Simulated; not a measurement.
A 63-atom cell of Si on the Mg site + O vacancy in rock-salt MgO, charge +2, off equilibrium (a step of a relaxation). These are PBE, PAW (plane waves to 420 eV) values and carry that method's errors. 2×2×2 shifted k-points, no spin polarisation. The relaxation began from the geometry relaxed at the charge before, with small random moves.

```
63
Lattice="8.507 0.000 0.000 0.000 8.507 0.000 0.000 0.000 8.507" Properties=species:S:1:pos:R:3 pbc="T T T"
Si     0.162    -0.021     0.325
Mg    -0.016     2.242     2.112
Mg     2.238     0.011     2.203
Mg     2.112     2.187    -0.011
O      0.010     2.279    -0.059
O      2.034    -0.011     0.038
O      2.155     2.114     2.118
Mg    -0.004     0.016     4.323
Mg     0.011     2.078     6.372
Mg     2.105    -0.006     6.358
Mg     2.143     2.141     4.258
O      0.001    -0.008     6.291
O     -0.010     2.124     4.204
O      2.155    -0.004     4.215
O      2.120     2.102     6.374
Mg    -0.011     4.257    -0.043
Mg     0.000     6.262     2.144
Mg     2.154     4.252     2.126
Mg     2.122     6.295    -0.028
O      0.009     4.250     2.137
O      0.011     6.220    -0.054
O      2.158     4.251    -0.005
O      2.150     6.382     2.118
Mg     0.001     4.238     4.253
Mg    -0.007     6.395     6.354
Mg     2.132     4.249     6.362
Mg     2.139     6.362     4.258
O      0.001     4.257     6.325
O      0.012     6.399     4.206
O      2.140     4.252     4.250
O      2.126     6.391     6.377
Mg     4.242    -0.001    -0.014
Mg     4.259     2.133     2.113
Mg     6.262    -0.018     2.082
Mg     6.408     2.108    -0.040
O      4.238    -0.001     2.133
O      4.222     2.118    -0.007
O      6.233     0.000     0.015
O      6.397     2.088     2.088
Mg     4.261    -0.005     4.265
Mg     4.257     2.119     6.381
Mg     6.414     0.010     6.386
Mg     6.386     2.123     4.252
O      4.218    -0.003     6.381
O      4.271     2.123     4.247
O      6.391    -0.008     4.218
O      6.389     2.096     6.375
Mg     4.269     4.248    -0.018
Mg     4.254     6.360     2.113
Mg     6.375     4.259     2.105
Mg     6.402     6.401    -0.048
O      4.267     4.250     2.123
O      4.226     6.379    -0.004
O      6.362     4.245    -0.012
O      6.393     6.393     2.125
Mg     4.273     4.254     4.257
Mg     4.257     6.384     6.377
Mg     6.386     4.247     6.369
Mg     6.384     6.380     4.242
O      4.263     4.250     6.366
O      4.265     6.381     4.244
O      6.383     4.252     4.234
O      6.389     6.398     6.372
```

Q: Which atoms (counted from 1) feel the largest forces, and how much energy is released by the end of this relaxation?

A: 
```json
[
 {"atom": "O21", "Fx": "0.11", "Fy": "3.01", "Fz": "0.65", "size (eV/Å)": "3.08"},
 {"atom": "O5", "Fx": "0.17", "Fy": "-2.77", "Fz": "0.67", "size (eV/Å)": "2.85"},
 {"atom": "O6", "Fx": "-2.48", "Fy": "0.03", "Fz": "0.05", "size (eV/Å)": "2.48"},
 {"atom": "O38", "Fx": "2.23", "Fy": "-0.10", "Fz": "-0.21", "size (eV/Å)": "2.24"},
 {"atom": "O12", "Fx": "0.15", "Fy": "0.01", "Fz": "2.09", "size (eV/Å)": "2.09"},
 {"atom": "Si1", "Fx": "0.74", "Fy": "-0.09", "Fz": "-1.58", "size (eV/Å)": "1.75"}
]
```
Relaxation lowers the energy by 2.49 eV.
